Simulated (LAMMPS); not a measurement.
One boundary with several potentials: a symmetric tilt boundary about [001] in Al (fcc), boundary plane (830) of one grain on (8-30) of the other, Σ73.

Interatomic potentials used:
- EAM-type AlCu.eam.alloy: classical force field (static), pair style eam/alloy, file AlCu.eam.alloy (LAMMPS); Cai and Ye, Phys Rev B, 54, 8398-8410 (1996)
- EAM-type AlFe_mm.eam.fs: classical force field (static), pair style eam/fs, file AlFe_mm.eam.fs (LAMMPS); Mendelev, Srolovitz, Ackland and Han, J Mater Res 20, 208-218 (2005)
- EAM-type Al_jnp.eam: classical force field (static), pair style eam, file Al_jnp.eam (LAMMPS); Jacobsen, Norskov and Puska, Phys Rev B, 35, 7423 (1987)
- EAM-type Al_mm.eam.fs: classical force field (static), pair style eam/fs, file Al_mm.eam.fs (LAMMPS)
- EAM-type NiAlH_jea.eam.alloy: classical force field (static), pair style eam/alloy, file NiAlH_jea.eam.alloy (LAMMPS); Moody and Baskes, Modell Sim Mater Sci Eng, 3, 289-307 (1995)

| potential | energy | excess volume | lattice constant |
|---|---|---|---|
| EAM-type AlCu.eam.alloy | 0.468 J/m² | 0.36 Å | 4.050 Å |
| EAM-type AlFe_mm.eam.fs | 0.544 J/m² | 0.46 Å | 4.033 Å |
| EAM-type Al_jnp.eam | 0.667 J/m² | 0.33 Å | 3.988 Å |
| EAM-type Al_mm.eam.fs | 0.543 J/m² | 0.43 Å | 4.045 Å |
| EAM-type NiAlH_jea.eam.alloy | 0.259 J/m² | 0.56 Å | 4.050 Å |

Caution: the potential EAM-type AlFe_mm.eam.fs is made for dilute Fe in Al.

Caution: the potential EAM-type NiAlH_jea.eam.alloy is made for Ni, Ni3Al and hydrogen in them.
